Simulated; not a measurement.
## A series of runs on a (001) slab of FeCo (cut from a parent of space group no. 221; 8 atoms in the cell)

```yaml
crystal:
  lattice:
    - [2.88162, 0.00000, 0.00000]
    - [0.00000, 2.88162, 0.00000]
    - [0.00000, 0.00000, 21.93660]
  atoms:
    - { symbol: Fe, position: [0.00000, 0.00000, 0.33823], spin: 4.0 }
    - { symbol: Fe, position: [0.00000, 0.00000, 0.46765], spin: 4.0 }
    - { symbol: Fe, position: [0.00000, 0.00000, 0.59707], spin: 4.0 }
    - { symbol: Fe, position: [0.00000, 0.00000, 0.72649], spin: 4.0 }
    - { symbol: Co, position: [0.50000, 0.50000, 0.27352], spin: 3.0 }
    - { symbol: Co, position: [0.50000, 0.50000, 0.40294], spin: 3.0 }
    - { symbol: Co, position: [0.50000, 0.50000, 0.53236], spin: 3.0 }
    - { symbol: Co, position: [0.50000, 0.50000, 0.66178], spin: 3.0 }
```
(The spins are starting values, not results.)

Base run A: PBE run with an electronic-structure code, self-consistent single point.

Its settings: basis.ecutwfc = 420 eV; kpoints.mp_grid.grid = 8 8 1; hamiltonian.xc = pbe; hamiltonian.pseudopotentials = {kind: paw} (the program's default PAW files); magnetization.spin_polarized = true; scf.occupations.method = gaussian; scf.occupations.width = 0.136 eV.

The starting cell comes from a database of computed structures (which also holds hypothetical and non-ambient phases and stackings), without a prior relaxation at this level. The slab is cut from that crystal, and its faces are unrelaxed. Its lattice was rescaled in the plane by a random factor within 2.5 % of one. The magnetic order is the one reached from the typed start; others were not searched systematically. The two faces of this cut differ, and no dipole correction was used. In the base run, forces exceed 1 eV/Å.

ΔF is the free energy per atom less that of run A. At 250 eV the plane-wave basis is far from converged, so ΔF between runs at different cutoffs is mostly basis-set error; the effect of strain on the energy is read between the runs at 420 eV only, since at 250 eV the basis-set error itself changes on stretching by about as much as the effect (on compression by much less).

These are the values that this program gave, and no reference: magnetic slabs can end in a higher state.

Runs:
- B: lattice scaled in the plane by 0.97
- C: lattice scaled in the plane by 0.97; basis.ecutwfc: 420 eV → 250 eV
- D: lattice scaled in the plane by 0.985
- E: lattice scaled in the plane by 0.985; basis.ecutwfc: 420 eV → 250 eV
- F: lattice scaled in the plane by 1.015
- G: lattice scaled in the plane by 1.015; basis.ecutwfc: 420 eV → 250 eV
- H: lattice scaled in the plane by 1.03
- I: lattice scaled in the plane by 1.03; basis.ecutwfc: 420 eV → 250 eV
- J: basis.ecutwfc: 420 eV → 250 eV

| run | ΔF (meV/atom) | largest force (eV/Å) | size of the net moment (μB/atom) |
|---|---|---|---|
| A | 0.00 | 1.096 | 2.31 |
| B | -25.0 | 1.149 | 2.26 |
| C | 3443.1 | 0.848 | 2.23 |
| D | -18.4 | 1.119 | 2.28 |
| E | 3448.0 | 0.811 | 2.27 |
| F | 28.9 | 1.241 | 2.34 |
| G | 3468.2 | 0.796 | 2.35 |
| H | 67.3 | 1.359 | 2.36 |
| I | 3470.4 | 0.787 | 2.37 |
| J | 3471.1 | 0.798 | 2.32 |

Run C against A: The free energy rises by 3.44 eV/atom, the largest force goes from 1.096 to 0.848 eV/Å and the size of the net moment goes from 2.31 to 2.23 μB/atom.

Run B against A: The free energy falls by 25.0 meV/atom, the largest force goes from 1.096 to 1.149 eV/Å and the size of the net moment goes from 2.31 to 2.26 μB/atom.

Run I against A: The free energy rises by 3.47 eV/atom, the largest force goes from 1.096 to 0.787 eV/Å and the size of the net moment goes from 2.31 to 2.37 μB/atom.

Keys are those of the program.
